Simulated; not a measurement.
## wurtzite GaN: the defect C on the Ga site (broken-bond start)

All values below come from PBE, PAW (plane waves to 420 eV). A 3×2×2 supercell of 96 sites was used; the energies come from a 2×2×2 shifted sampling of its zone. Sites at the start: the Ga site; started 0.95 Å off site, one bond broken, along c. Finite-size correction: monopole term and site-potential alignment. Dielectric constants: PBE linear response of the host. Host gap at this level: 1.71 eV. Finite-size and sampling errors can reach tenths of an eV here. The semilocal functional narrows the gap, so deep levels can fall outside it. Spin–orbit coupling is left out. Each state is the lowest found from its start.

```json
[
 {"charge": "+1", "moment (μB)": "not spin-polarised", "largest move off a lattice site (Å)": "0.40", "image correction with alignment (eV)": "0.04"},
 {"charge": "0*", "moment (μB)": "1.0", "largest move off a lattice site (Å)": "0.46", "image correction with alignment (eV)": "–"},
 {"charge": "−1*", "moment (μB)": "not spin-polarised", "largest move off a lattice site (Å)": "0.54", "image correction with alignment (eV)": "–"}
]
```

* At charges 0 and −1 one C–N bond stays broken: C keeps three N neighbours, with the fourth at 2.60 Å (charge 0) and 2.67 Å (charge −1). At charge +1 the carbon returns to four N neighbours at 1.57 to 1.60 Å. The computed levels of the broken-bond states lie above the host's conduction-band edge, so they aren't levels in the gap: at this level of theory the defect gives its electron to the conduction band and is a shallow donor.

The broken-bond states at charges 0 and −1 are therefore not ground states: charge +1 with the electrons at the conduction-band edge lies lower.

Flagged in the runs: a host whose relaxation on this sampling wasn't shown to rest, a strain field that reaches the edge of the cell.
